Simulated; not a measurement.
Structures of equal composition on the (111)A surface of zinc-blende InAs (In plane on top): 2x2 Al adatom at H3; 2x2 Al adatom at T4. The slabs share one bottom face, and each structure is named by its start. These are constructed structures in small cells; real faces may alloy, dewet or reconstruct in larger ones, and not all known structures of the face are among them. Slabs of about 15 Å with all that they carry, Fermi-Dirac smearing of 0.025 eV. Bottom of the slabs: H caps. Relaxed from the named starts with such symmetry as they have, on meshes of like density; energies extrapolated to zero smearing; no spin-orbit coupling, no U. Spin-polarised runs, if any, are marked in brackets, and their order is one that fits the cell; the others ran without spin. Where a second, spin-polarised start was run, the lower counts.

Host crystal: zinc-blende InAs, a metal or without a clear band gap (PBE, scalar-relativistic without spin-orbit coupling).

All values below come from PBE (plane waves to 420 eV, PAW).

Task: Rank these by energy per 1x1 cell (lowest first), as PBE gives it.

Result: 2x2 Al adatom at T4 (0.000 eV, no gap over 0.04 eV on the mesh), 2x2 Al adatom at H3 (0.029 eV, no gap over 0.04 eV on the mesh)
